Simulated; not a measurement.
Take ZnSnP$_{2}$ in the chalcopyrite structure (space group I-42d, No. 122; a = 5.702 Å, c = 11.436 Å) as the base.

(Cell as relaxed with PBE.)

Levels (PAW): PBE (420 eV, spin-orbit coupling left out); PBEsol (420 eV, no spin-orbit coupling).

Each level relaxes its own structure.

```tsv
base	PBE	PBEsol
volume per atom	23.24 Å³	22.28 Å³
lattice parameter a	5.702 Å	5.622 Å
band gap	0.68 eV	0.80 eV
```

One thing is altered: an isotropic linear strain of −5.88 %; the atoms relax in the strained cell.

```tsv
quantity	PBE	PBEsol
pressure (mean of the normal stresses, compression positive)	17.86 GPa	20.06 GPa
energy relative to the base (free energy F)	+182 meV/atom	+196 meV/atom
largest internal atomic displacement	0.035 Å	0.033 Å
```

PBE's pressure lies 2.20 GPa below PBEsol's; PBE's energy relative to the base lies 14 meV/atom below PBEsol's. Neither level is exact; PBEsol is the comparison here, not a measurement.

No phonon test of stability was made.
